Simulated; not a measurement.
The parent structure is VN in the rock salt structure (space group Fm-3m, No. 225; a = 4.117 Å).

(Cell as relaxed with PBE.)

Levels (PAW, earlier PAW set): PBE (420 eV, scalar-relativistic without spin-orbit coupling); r2SCAN (500 eV, spin-orbit coupling left out).

Each level relaxes its own structure.

```
base                     PBE   r2SCAN
-------------------  -------  -------
volume per atom      8.72 Å³  8.65 Å³
lattice parameter a  4.117 Å  4.105 Å
band gap                zero     zero
largest site moment  0.00 μB  0.30 μB
```

The change: Ta replaces 25.0 % of the V, ordered in a cell of 8 atoms (starting symmetry R-3m) and fully relaxed.

| quantity | PBE | r2SCAN |
|---|---|---|
| volume per atom | 9.28 Å³ | [?] |
| mixing energy (to 0.01 eV only: unlike meshes or grids) | +0.01 eV/atom | [?] |
| band gap | zero | [?] |

**Question.** Given the PBE results, estimate those of r2SCAN.

**Answer.** 
- volume per atom, r2SCAN: 9.54 Å³
- mixing energy (to 0.01 eV only: unlike meshes or grids), r2SCAN: -0.06 eV/atom
- band gap, r2SCAN: zero

PBE's volume per atom lies 0.26 Å³ below r2SCAN's (2.7 %); PBE's mixing energy lies 0.076 eV/atom above r2SCAN's; the two agree on the band gap. Neither level is exact; r2SCAN is the comparison here, not a measurement.

The magnetic state is the one reached from the starting moments; the real material's order can differ, and small cells can't hold many antiferromagnetic ones. These are small ordered cells, not random alloys; other orderings at the same x differ. No phonon test of stability was made. Seeded moments were not kept for x(Ta) = 0.25, 8 atoms, R-3m and the base. Spin-polarised in the final run: r2SCAN TaV3N4 and r2SCAN base; the other runs are not. This is not the structure that TaN has at room temperature and ambient pressure.
